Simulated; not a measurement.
# AlP: response to strain

Start from AlP in the zinc blende structure (space group F-43m, No. 216; a = 5.507 Å). Axes: x, y, z lie along the cube axes.

Strains are applied to the cell and any free atomic positions relax; under biaxial strain the out-of-plane vector relaxes too.

Method: PBE (plane waves to 420 eV, PAW, no spin-orbit coupling), earlier PAW set.

Candidates:
(a) tensor shear ε_yz = −0.69 %
(b) uniaxial strain ε_xx = −5.84 %
(c) biaxial strain +2.16 %, plane normal [001], relaxed out of plane

Notes on the quantities. energy relative to the base: free energy F.

Task: Order them by energy relative to the base, lowest first.

Result: (a) tensor shear ε_yz = −0.69 % (+0.8 meV/atom), (c) biaxial strain +2.16 %, plane normal [001], relaxed out of plane (+7.4 meV/atom), (b) uniaxial strain ε_xx = −5.84 % (+29 meV/atom)

Whether these cells are dynamically stable was not tested.

The program is a quantum-chemistry and plane-wave code.
